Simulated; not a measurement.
Band offsets of CdTe less MgTe at a (001) junction, both in the zinc blende type (MgTe held in this type, which need not be the stable form) on the lattice of InSb, plain interfaces, from a (MgTe)12/(CdTe)4 superlattice relaxed at PBE. Every level ran on that geometry; hybrids on coarser meshes.

Methods: PBE (plane waves to 420 eV, PAW); HSE06 (plane waves to 420 eV, PAW); HSE06 with spin-orbit coupling (plane waves to 420 eV, PAW). Geometries and values that name no level are of the first. Values not marked SOC have no spin–orbit coupling. Its k-point mesh 5×5×1, Fermi–Dirac width 0.01 eV. HSE06 ran on meshes of its own (4×4×3, 4×4×1); its edges and gaps are taken over the mesh and over extra points off it, mostly where PBE has its edges.

```json
[
 {"level": "PBE", "valence offset (eV)": "+0.48", "conduction offset (eV)": "-1.14", "alignment": "type I"},
 {"level": "HSE06 edges, PBE line-up", "valence offset (eV)": "…", "conduction offset (eV)": "…", "alignment": "…"},
 {"level": "HSE06", "valence offset (eV)": "…", "conduction offset (eV)": "…", "alignment": "type I"},
 {"level": "HSE06+SOC", "valence offset (eV)": "…", "conduction offset (eV)": "…", "alignment": "…"}
]
```

**Question.** Some entries are withheld; supply them.

**Answer.** 
- HSE06 edges, PBE line-up, valence offset (eV): +0.54
- HSE06 edges, PBE line-up, conduction offset (eV): -1.08
- HSE06 edges, PBE line-up, alignment: type I
- HSE06, valence offset (eV): +0.52
- HSE06, conduction offset (eV): -1.10
- HSE06+SOC, valence offset (eV): +0.57
- HSE06+SOC, conduction offset (eV): -1.09
- HSE06+SOC, alignment: type I

Against the last row, PBE's valence offset differs by -0.09 eV and its conduction offset by -0.05 eV (PBE less that row).
